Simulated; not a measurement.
**Worked sum: surface energy of the AlMo2C(0001) slab, the mean of its two faces**

We look at the surface energy of the AlMo2C(0001) slab, the mean of its two faces. Reaction: 4 AlMo2C (P6₃/mmc) → cell A.

A: a slab of AlMo2C (P6₃/mmc) cut along (0001), 16 atoms, hexagonal cell of 3.02 Å (7.9 Å²), symmetry P3m1, 24.8 Å thick under 16 Å of vacuum, in-plane vectors held at the crystal's; planes from bottom to top: (Al | Mo | C | Mo) × 4, its two faces unlike (dipole correction applied); all atoms within 0.5 Å of the crystal's sites, so no reconstruction; the host is a structure built by hand that this text hasn't matched to a measured one; spin state with PBE: run without spin.

Setting: static, neutral cells (PAW) whose structures rest at the PBE level. The program runs with its default PAW set. Other levels take these structures. The lattices are those relaxed with PBE, so at other levels the solids can be strained. A dispersion term (D3(BJ), or D4 for r2SCAN) was computed beside these levels and is taken off wherever the name lacks it.

Total energies of the cells in eV, at zero smearing width. They compare only within one column; the weights balance every element.

```csv
cell,atoms,weight,r2SCAN
A: AlMo2C(0001) slab,16,+1,-42909.37747
AlMo2C (P6₃/mmc),8,−2,-21455.91913
```

r2SCAN: (-42909.37747) − 2 × (-21455.91913) = 2.4608 eV; dividing by 2 × 7.924 Å² and converting at 16.022 J/m² per eV/Å² gives 2.49 J/m².
